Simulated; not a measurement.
**MgS: response to strain**

Take MgS in the rock salt structure (space group Fm-3m, No. 225; a = 5.155 Å) as the base. Axes: x, y, z lie along the cube axes.

Strains are applied to the cell and any free atomic positions relax; under biaxial strain the out-of-plane vector relaxes too; under stress the whole cell relaxes.

Levels (PAW): PBE-D3(BJ) (420 eV, spin-orbit coupling left out); r2SCAN (500 eV, no spin-orbit coupling); HSE06 (420 eV, no spin-orbit coupling).

Band gaps by level, all at the geometries relaxed with PBE-D3(BJ):

| case | PBE-D3(BJ) | r2SCAN | HSE06 |
|---|---|---|---|
| base | 2.85 eV | 3.52 eV | 3.87 eV |
| biaxial strain +0.36 %, plane normal [001], relaxed out of plane | 2.81 eV | [?] | 3.83 eV |
| isotropic strain +2.06 % | 2.72 eV | 3.39 eV | 3.72 eV |
| uniaxial strain ε_xx = +3.71 % | 2.63 eV | [?] | 3.62 eV |
| uniaxial stress, 3 GPa tension along z | 2.70 eV | [?] | 3.71 eV |

Q: Some entries are withheld; estimate them.

A: 
- biaxial strain +0.36 %, plane normal [001], relaxed out of plane, r2SCAN: 3.48 eV
- uniaxial strain ε_xx = +3.71 %, r2SCAN: 3.29 eV
- uniaxial stress, 3 GPa tension along z, r2SCAN: 3.37 eV

Single points use the geometry relaxed with PBE-D3(BJ). HSE06 gaps are upper bounds (no full band path). Beyond what the load breaks, stability against distortions was not tested. The base started in Pnma and relaxed to Fm-3m at this level.
